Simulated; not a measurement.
Take LiCl in the rock salt structure (space group Fm-3m, No. 225; a = 5.150 Å) as the base. Axes: x, y, z lie along the cube axes.

Method: PBE/PAW, spin-orbit coupling left out.

Modification: uniaxial strain ε_xx = −4.98 %, all other strain components held at zero, atoms relaxed at fixed cell.

Q: Predict the stress tensor and what it implies for the stiffness.

A: Stress of the strained cell less that of the base (GPa, compression positive):
```
   3.57    0.00    0.00
   0.00    1.23    0.00
   0.00    0.00    1.23
```

Then −Δσ_ii/ε with ε = -0.0498 gives secant stiffness values (nonlinear terms included at this strain): C11 ≈ 72 GPa, C12 ≈ 25 GPa and C13 ≈ 25 GPa.

As a check, the harmonic strain energy −½ V₀ Δσ:ε is 9.5 meV/atom; the computed energy rise is 8.5 meV/atom.

No phonon test of stability was made.
